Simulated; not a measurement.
The parent structure is BN (space group P6_3/mmc, No. 194; a = 2.506 Å, c = 6.615 Å; layered, stacked along the Cartesian z axis). Axes: x lies along a and z along c of the hexagonal cell.

All numbers come from plane-wave PAW DFT at the PBE-D3(BJ) level (unnamed code 420 eV), scalar-relativistic without spin-orbit coupling.

Strains are applied to the cell and any free atomic positions relax.

One change was made to it. Results:

The shortest interatomic distance grows by 0.006 Å, from 1.447 Å to 1.453 Å; the smallest direct gap falls by 0.15 eV, from 4.64 eV to 4.49 eV.

Problem. What was done to the base?
A. uniaxial strain ε_xx = +1.80 %
B. uniaxial strain ε_xx = +0.60 %
C. uniaxial strain ε_xx = +2.40 %
D. uniaxial strain ε_xx = +3.00 %
E. uniaxial strain ε_xx = +1.20 %

Solution. C, uniaxial strain ε_xx = +2.40 %. For comparison, the smallest direct gap in the other runs: uniaxial strain ε_xx = +1.80 % gives 4.53 eV; uniaxial strain ε_xx = +1.20 % gives 4.58 eV; uniaxial strain ε_xx = +3.00 % gives 4.45 eV; uniaxial strain ε_xx = +0.60 % gives 4.61 eV.

Stability against distortions was not tested.
